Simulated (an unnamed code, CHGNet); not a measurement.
## PbI₂ (R-3m, No. 166): properties by level of theory

```csv
level (code),lattice constant a (Å),lattice parameter c (Å)
CHGNet 0.3.0,4.648,23.791
CHGNet-r²SCAN,4.615,22.206
LDA (unnamed code),4.465,20.605
PBE-D3(BJ) (unnamed code),4.556,21.151
r²SCAN (unnamed code),4.630,22.025
```

Caveats: LDA has no dispersion term either, though it tends to give short spacings of layers, chains or molecules (LDA); for a layered or molecular solid the relaxed cell lies over 5 % above the published volume, where the minimum can be shallow (r²SCAN); the cell comes from a level without a dispersion term, which matters for the spacing of layers, chains or molecules (r²SCAN). The unnamed code's density-functional and Hartree–Fock values are scalar-relativistic unless marked +SOC, with PAW data made under PBE.

The computed numbers hold no vibrational or temperature effects.

The unnamed code is an electronic-structure program.
